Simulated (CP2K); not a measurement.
A self-consistent single point of Na (P6_3/mmc, 2 atoms in the cell) with CP2K.

Computed with PBE, GPW, DZVP-MOLOPT-SR-GTH basis, GTH-PBE potentials (GTH_POTENTIALS) (CP2K 2026.2).

```xyz
2
Lattice="3.6888 0.0000 0.0000 -1.8444 3.1946 0.0000 0.0000 0.0000 6.2692" Properties=species:S:1:pos:R:3 pbc="T T T"
Na     0.0000     2.1297     1.5673
Na     1.8444     1.0649     4.7019
```

Reference input (self-consistent single point, DFT PBE, GPW, DZVP-MOLOPT-SR-GTH basis, GTH-PBE potentials (GTH_POTENTIALS)): CUTOFF = 950 Ry; REL_CUTOFF = 50 Ry; SMEAR/METHOD = METHFESSEL_PAXTON; SIGMA = 0.272 eV; KPOINTS/SCHEME = MONKHORST-PACK 8 8 5; GAMMA_CENTERED = T; XC_FUNCTIONAL = PBE; Na/BASIS_SET = DZVP-MOLOPT-SR-GTH; Na/POTENTIAL = GTH-PBE-q9; METHOD = GPW; EPS_DEFAULT = 1e-11; NGRIDS = 5. This run's input differs from it in these lines:

```diff
@@ -35,3 +35,3 @@
         METHOD METHFESSEL_PAXTON
-        SIGMA [eV] 0.272
+        SIGMA [eV] 0.03
       &END SMEAR
@@ -39,3 +39,3 @@
     &KPOINTS
-      SCHEME MONKHORST-PACK 8 8 5
+      SCHEME MONKHORST-PACK 10 10 5
       GAMMA_CENTERED T
```

Output, abridged:

```
 SCF WAVEFUNCTION OPTIMIZATION

  Step     Update method      Time    Convergence         Total energy    Change
     1 NoMix/Diag. 0.30E+00      -     0.70592258       -95.6820176279 -9.57E+01
     2 Broy./Diag. 0.30E+00      -     0.00790601       -95.1849195648  4.97E-01
     3 Broy./Diag. 0.30E+00      -     0.01325515       -95.5571155393 -3.72E-01
     4 Broy./Diag. 0.30E+00      -     0.00047743       -95.6516759019 -9.46E-02
     5 Broy./Diag. 0.30E+00      -     0.00072394       -95.6444074697  7.27E-03
     6 Broy./Diag. 0.30E+00      -     0.00000460       -95.6393045378  5.10E-03
     7 Broy./Diag. 0.30E+00      -     0.00000914       -95.6393283049 -2.38E-05
     8 Broy./Diag. 0.30E+00      -     0.00000039       -95.6392857920  4.25E-05
  *** SCF run converged in     8 steps ***

  Overlap energy of the core charge distribution:               0.00000000000000
  Self energy of the core charge distribution:               -253.88531259649037
  Core Hamiltonian energy:                                     68.48897820339654
  Hartree energy:                                             104.08907960315567
  Exchange-correlation energy:                                -14.33203913018699
  Smearing free energy correction:                              0.00000812814913
  Fermi energy:                                                 0.05227177274069

  Total energy:                                               -95.63928579202347

 ENERGY| Total FORCE_EVAL ( QS ) energy [hartree]            -95.639291275792786

 FORCES| Atomic forces [hartree/bohr]
   [... lines left out ...]

 STRESS| Analytical stress tensor [bar]
 STRESS|                        x                   y                   z
 STRESS|      x        6.80087547226E+03  -1.29006347162E+02   5.69362236793E-09
 STRESS|      y       -1.29006347162E+02   6.65191252252E+03  -3.15196748678E-09
 STRESS|      z        5.69362236793E-09  -3.15196748678E-09  -2.49111737289E+03
 STRESS| 1/3 Trace                                             3.65389020730E+03
```

The run converged in 8 iterations. Against the reference run the free energy goes down by 2.5 meV/atom, the pressure moves little (0.38 to 0.37 GPa) and the largest force stays at 0.006 eV/Å. Symmetry makes the forces zero in this hcp cell, so that force is numerical noise. The steady pressure hides opposite shifts in the stress: its zz component goes from -0.06 to -0.25 GPa, so the stress isn't converged in smearing and k-mesh.

The starting cell comes from a database of computed structures (which also holds hypothetical and non-ambient phases and stackings), without a prior relaxation at this level. Values carry the incompleteness of an atom-centred basis.
